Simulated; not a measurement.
N on an anion site across 6 hosts. Computed with PBE, PAW (plane waves to 420 eV). Charged cells are image-corrected; levels hold to tenths of an eV, spin–orbit coupling is left out, only levels at least 0.1 eV inside the gap count (those within 0.2 eV of an edge may still be shallow), and each defect is the lowest state found from one start.

```json
[
 {"host": "rock-salt MgO", "site at the start": "the O site", "sites, k-points": "64, 2×2×2 shifted", "gap (eV)": "4.46", "localised charge states": "+1, 0, −1", "levels above the VBM (eV)": "(+1/0) 0.28; (0/−1) 1.25"},
 {"host": "corundum", "site at the start": "the O site", "sites, k-points": "120, 2×2×2 Γ-centred", "gap (eV)": "5.85", "localised charge states": "+1, 0, −1", "levels above the VBM (eV)": "(+1/0) 0.38; (0/−1) 1.73"},
 {"host": "rutile SnO2", "site at the start": "the O site", "sites, k-points": "72, 2×2×2 shifted", "gap (eV)": "0.68", "localised charge states": "0", "levels above the VBM (eV)": "none; 0 throughout"},
 {"host": "4H silicon carbide", "site at the start": "the C(k) site", "sites, k-points": "96, 2×2×2 shifted", "gap (eV)": "2.23", "localised charge states": "+1", "levels above the VBM (eV)": "none; +1 throughout"},
 {"host": "alpha quartz", "site at the start": "the O site", "sites, k-points": "72, 2×2×2 Γ-centred", "gap (eV)": "5.68", "localised charge states": "+1, 0, −1", "levels above the VBM (eV)": "(+1/0) 0.31; (0/−1) 2.36"},
 {"host": "metastable 2H silicon carbide", "site at the start": "the C site", "sites, k-points": "96, 2×2×2 shifted", "gap (eV)": "2.31", "localised charge states": "+1", "levels above the VBM (eV)": "none; +1 throughout"}
]
```

The lowest level lies close above the VBM in alpha quartz, rock-salt MgO and corundum, and the differences between the three are within the accuracy of the levels. No level counts in rutile SnO2, whose gap PBE makes far too small, so that a level in the real gap can be missed. None counts in 4H and metastable 2H silicon carbide either, where N is a shallow donor.
